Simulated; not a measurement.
Worked example: self-consistent single point of AuZn (P4mm, 2 atoms in the cell) in the unnamed code.

Computed with PBE (plane waves, PAW; the unnamed code).

```
AuZn
1.0
    3.14055     0.00000     0.00000
    0.00000     3.14055     0.00000
    0.00000     0.00000     3.14055
Zn Au
1 1
Direct
  0.50000   0.50000   0.51592
  0.00000   0.00000   0.00000
```

Reference input (self-consistent single point, DFT, PBE, plane waves, default PAW files): basis.ecutwfc = 420 eV; kpoints.mp_grid.grid = 11 11 11; hamiltonian.xc = pbe; hamiltonian.pseudopotentials = {kind: paw} (the program's default PAW files); scf.occupations.method = fermi_dirac; scf.occupations.width = 0.1 eV. This run's input differs from it in these lines:

Unnamed-code input:
```diff
@@ -11,3 +11,3 @@
 kpoints:
-  mp_grid: { grid: [11, 11, 11] }
+  mp_grid: { grid: [18, 18, 18] }
 hamiltonian:
@@ -16,3 +16,3 @@
 scf:
-  occupations: { method: fermi_dirac, width: 0.1 }
+  occupations: { method: fermi_dirac, width: 0.02 }
 output:
```

Log, with long lists cut:

```
SCF iter   1: F=—  HF=-16468.755269 eV  |F-HF|=—  |Δ(HF+E_count)|=         —  Δρ=1.96e-3  dr2=1.13e-3  ethr=1.77e-3  ⟨swp⟩=5.8  Hψ=47118  notcnv=0
all-band conjugate gradients solve this SCF's bands
preconditioner: auto → none
SCF iter   2: F=—  HF=-16468.756153 eV  |F-HF|=—  |Δ(HF+E_count)|=   8.84e-4  Δρ=9.37e-4  dr2=1.82e-4  ethr=3.64e-6  ⟨swp⟩=2.2  Hψ=22380  notcnv=0  defer=23
SCF iter   3: F=—  HF=-16468.756195 eV  |F-HF|=—  |Δ(HF+E_count)|=   4.15e-5  Δρ=2.28e-4  dr2=6.52e-6  ethr=5.86e-7  ⟨swp⟩=2.0  Hψ=13717  notcnv=0  defer=23
SCF iter   4: F=—  HF=-16468.756195 eV  |F-HF|=—  |Δ(HF+E_count)|=   1.96e-7  Δρ=2.01e-4  dr2=7.25e-6  ethr=2.10e-8  ⟨swp⟩=2.0  Hψ=19037  notcnv=0  defer=23
SCF iter   5: F=—  HF=-16468.756192 eV  |F-HF|=—  |Δ(HF+E_count)|=   3.17e-6  Δρ=3.08e-5  dr2=3.98e-7  ethr=2.10e-8  ⟨swp⟩=2.0  Hψ=16919  notcnv=0  defer=23
SCF iter   6: F=-16468.756192 eV  HF=-16468.756192 eV  |F-HF|=4.94e-9  |Δ(HF+E_count)|=   8.65e-8  Δρ=5.46e-6  dr2=1.03e-8  ethr=3.23e-10  ⟨swp⟩=5.5  Hψ=44853  notcnv=0
SCF 1 converged in 6 iterations: F = -16468.756192 eV  dr2 = 1.03e-8
Free energy (F): -16468.756192 eV
Internal energy: -16468.755759 eV  (E = F + TS)
E sigma→0 (E₀):  -16468.755976 eV
Entropy (-TS):   -0.000433 eV (-0.216 meV/atom)
Fermi energy:    17.256170 eV
--- Forces (eV/Å), atoms counted from 1 ---
  atom   1  Zn     0.00000000     0.00000000    -0.19555077
  atom   2  Au    -0.00000000     0.00000000     0.19552255
--- Stress (GPa, compression-positive) ---
        5.943100       0.000000       0.000000
        0.000000       5.943100       0.000000
        0.000000       0.000000       5.818968
  P = ⅓ Tr σ = 5.9017 GPa (59.017 kbar)
  The stress holds the Pulay correction. Without it, at fixed plane waves, as pw.x and ABINIT print it: P = 5.7988 GPa
```

The run converged in 6 iterations. Against the reference run the free energy rises by 3.6 meV/atom, the pressure hardly changes (5.82 to 5.90 GPa) and the largest force moves little (0.194 to 0.196 eV/Å).

The starting cell has typed, rounded lattice constants, without a prior relaxation at this level. Its lattice was rescaled by up to half a per cent. One atom was moved a little off its site on purpose. With a pressure of about 6 GPa the cell is away from its equilibrium volume at this level. The unnamed code's pressure includes its estimate of the finite-basis (Pulay) stress.
